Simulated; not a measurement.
System: TeO2 (P2₁2₁2₁, No. 19, 12 atoms in the cell; start mp-561224). Method: r²SCAN+rVV10 (plane waves, PAW).

Settings: plane-wave cutoff 500 eV, 8×8×6 k mesh (along the axes of the cell as run), Fermi–Dirac smearing 0.05 eV, scalar-relativistic PAW data made under PBE.

Cell (relaxed at this level):

Space group P2₁2₁2₁ (No. 19); a = 4.6956 Å, b = 4.8700 Å, c = 7.6326 Å, α = 90.00°, β = 90.00°, γ = 90.00°

```json
[
 {"atom": "Te", "site": "4a", "symmetry": "1", "x": "0.2733", "y": "0.0247", "z": "0.1236"},
 {"atom": "O", "site": "4a", "symmetry": "1", "x": "0.0243", "y": "0.3726", "z": "0.0586"},
 {"atom": "O", "site": "4a", "symmetry": "1", "x": "0.3971", "y": "0.2452", "z": "0.3125"}
]
```

Q: What does this level give for the band gap?

A: 
band gap: 3.44 eV (on the SCF k mesh)

Note: the relaxation could not lower the start's symmetry, so the cell can be a saddle point above a distorted one.

Spin–orbit coupling is not included.

The result took around 26 core-minutes (rough).

A start named mp-… is a Materials Project structure, which need not be a measured phase.
